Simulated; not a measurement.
## A computed series for hypothetical zinc blende HgO: thickness series

Base system: HgO in the zinc blende structure (space group F-43m, No. 216; a hypothetical phase, not in the database extracts checked).

```yaml
crystal:
  lattice:
    - [0.00000, 2.59806, 2.59806]
    - [2.59806, 0.00000, 2.59806]
    - [2.59806, 2.59806, 0.00000]
  atoms:
    - { symbol: O, position: [0.75000, 0.75000, 0.75000] }
    - { symbol: Hg, position: [0.00000, 0.00000, 0.00000] }
```

Cartesian axes are those of the cell as printed.

Free-standing slabs (2 atom(s) a layer) normal to [110] with 15 Å of vacuum; in-plane cell held at bulk.

The values are results of PBEsol/PAW, no SOC, earlier PAW set, not measurements.

Computed cases, in order: 1 layer; 2 layers; 3 layers; 4 layers; 5 layers; 6 layers; 7 layers.

### Question
Between which two neighbouring cases does the gap turn between direct and indirect?

### Answer
Between 2 layers (1.77 eV, indirect, k = (0.462, 0.222, 0) in the run's primitive reciprocal basis → Γ) and 3 layers (1.01 eV, direct at Γ). The whole series: 1 layer: 1.87 eV, indirect, U → Γ; 2 layers: 1.77 eV, indirect, k = (0.462, 0.222, 0) in the run's primitive reciprocal basis → Γ; 3 layers: 1.01 eV, direct at Γ; 4 layers: 0.25 eV, direct at Γ; 5 layers: 0.30 eV, direct at Γ; 6 layers: 0.22 eV, direct at Γ; 7 layers: 0.19 eV, direct at Γ.

Spin-orbit coupling, missing from the scalar runs, can matter with Hg. Whether these cells are dynamically stable was not tested. All final runs are without spin polarisation. The zero or small gap of HgO can change with the level of theory. k-point labels follow each cell's own Brillouin zone.
